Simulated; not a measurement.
The parent structure is CsCl in the CsCl type structure (space group Pm-3m, No. 221; a = 4.2053 Å). Axes: x, y, z lie along the cube axes.

(Cell as relaxed with PBE.)

Levels (PAW): PBE (420 eV, scalar-relativistic without spin-orbit coupling); r2SCAN (500 eV, scalar-relativistic without spin-orbit coupling).

Each level relaxes its own structure.

```tsv
base	PBE	r2SCAN
volume per atom	37.18 Å³	35.49 Å³
lattice parameter a	4.205 Å	4.140 Å
band gap	5.01 eV	5.91 eV
```

The change: the cell is stretched by 1.90 % along x with no lateral relaxation, atoms relaxed at fixed cell.

```csv
quantity,PBE,r2SCAN
electron mass,0.36 mₑ (at Γ),[?]
shift of the gap caused by the change,-0.10 eV,[?]
band gap,4.91 eV,[?]
"valence-band top at Γ (three highest levels, from the VBM)","0.00, 0.00, -0.05 eV",[?]
```

Q: Predict the r2SCAN column.

A: 
- electron mass, r2SCAN: 0.41 mₑ along x, 0.47 mₑ across (at Γ)
- shift of the gap caused by the change, r2SCAN: -0.06 eV
- band gap, r2SCAN: 5.85 eV
- valence-band top at Γ (three highest levels, from the VBM), r2SCAN: 0.00, 0.00, -0.06 eV

PBE's shift of the gap caused by the change lies 0.04 eV below r2SCAN's; PBE's band gap lies 0.94 eV below r2SCAN's. Neither level is exact; r2SCAN is the comparison here, not a measurement.

The cells carry an imposed strain or load. Masses are band curvatures over ±0.01 Å⁻¹ around the edge. Whether these cells are dynamically stable was not tested.
